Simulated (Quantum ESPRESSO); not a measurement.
Variants of one calculation on TiZnF₅ (C2/c, 14 atoms in the cell)

```xyz
14
Lattice="4.3454 -3.2092 0.0000 4.3454 3.2092 0.0000 -3.2832 0.0000 6.8012" Properties=species:S:1:pos:R:3 pbc="T T T"
Ti     0.0000     0.0000     0.0000
Ti    -1.6416     0.0000     3.4006
Zn     1.8831     0.1360     5.1009
Zn     3.5247    -0.1360     1.7003
F      3.5247    -2.4098     1.7003
F      1.8831     2.4098     5.1009
F      5.3465    -0.1553     2.5331
F      0.0613     0.1553     4.2681
F      1.7029    -0.1553     0.8675
F      3.7049     0.1553     5.9337
F      4.0969     1.2434     0.3061
F      1.3108    -1.2434     6.4952
F      2.9524     1.2434     3.0946
F      2.4553    -1.2434     3.7067
```
Moments meant for the start (each program seeds them in its own way; μB, in the order of the atoms Ti Ti Zn Zn F F F F F F F F F F): 1.0 1.0 0.0 0.0 0.0 0.0 0.0 0.0 0.0 0.0 0.0 0.0 0.0 0.0.

Base run A: Quantum ESPRESSO 7.5 with PBEsol, PseudoDojo standard norm-conserving (PBESOL) pseudopotentials, self-consistent single point.

Its settings: ecutwfc = 85 Ry; occupations = smearing; smearing = marzari-vanderbilt; degauss = 0.0147 Ry; nspin = 2; potentials = {Ti: Ti.upf, Zn: Zn.upf, F: F.upf}; K_POINTS = automatic 3 3 2 0 0 0; conv_thr = 1e-10 Ry; mixing_beta = 0.4.

The starting cell comes from a database of computed structures (which also holds hypothetical and non-ambient phases and stackings), without a prior relaxation at this level. The magnetic order is the one reached from the typed start; others were not searched systematically. In the base run, with a pressure of about -5 GPa the cell is away from its equilibrium volume at this level. Without a gap this mesh is coarse (it stands for a supercell whose shortest vector is 15 Å).

ΔF is the free energy per atom less that of run A. A dash stands where there is no value to compare (another energy zero or no entropy term, no result, no spin, no clean gap, or a mesh too coarse for one). Total energies depend on the potentials, the functional and any Hubbard or dispersion term, so they are compared only between runs that share all of them.

Run A gave: pressure (GPa) -5.47; largest force (eV/Å) 0.160; size of the net moment (μB/atom) 0.14; k-points 8.

Runs:
- B: K_POINTS: automatic 3 3 2 0 0 0 → automatic 3 3 2 0 0 1
- C: nosym: default → true
- D: degauss: 0.0147 Ry → 0.058799 Ry
- E: ecutwfc: 85 Ry → 76 Ry
- F: conv_thr: 1e-10 Ry → 0.0073 Ry
- G: nbnd: default → 83
- H: mixing_beta: 0.4 → 0.8
- I: input_dft: default → rvv10; potentials: PseudoDojo stringent norm-conserving (PBE) [rVV10]
- J: occupations: smearing → tetrahedra_opt; smearing: marzari-vanderbilt → default; degauss: 0.0147 Ry → default

What does run D change against A?

The free energy drops by 20.1 meV/atom, the pressure goes from -5.47 to -5.21 GPa, the largest force goes from 0.160 to 0.318 eV/Å and the size of the net moment stays at 0.14 μB/atom.

What does run I change against A?

The pressure goes from -5.47 to -2.08 GPa, the largest force goes from 0.160 to 0.108 eV/Å and the size of the net moment stays at 0.14 μB/atom.

What does run E change against A?

The free energy goes up by 2.7 meV/atom, the pressure goes from -5.47 to -6.12 GPa, the largest force stays at 0.160 eV/Å and the size of the net moment stays at 0.14 μB/atom.

| run | ΔF (meV/atom) | pressure (GPa) | largest force (eV/Å) | size of the net moment (μB/atom) | k-points |
|---|---|---|---|---|---|
| A | 0.00 | -5.47 | 0.160 | 0.14 | 8 |
| B | -0.12 | -5.48 | 0.156 | 0.14 | 6 |
| C | 0.00 | -5.47 | 0.160 | 0.14 | 10 |
| D | -20.1 | -5.21 | 0.318 | 0.14 | 8 |
| E | 2.7 | -6.12 | 0.160 | 0.14 | 8 |
| F | 0.32 | -5.20 | 0.252 | 0.14 | 8 |
| G | 0.00 | -5.47 | 0.160 | 0.14 | 8 |
| H | 0.00 | -5.47 | 0.160 | 0.14 | 8 |
| I | – | -2.08 | 0.108 | 0.14 | 8 |
| J | -1.30 | -5.43 | 0.138 | 0.14 | 8 |
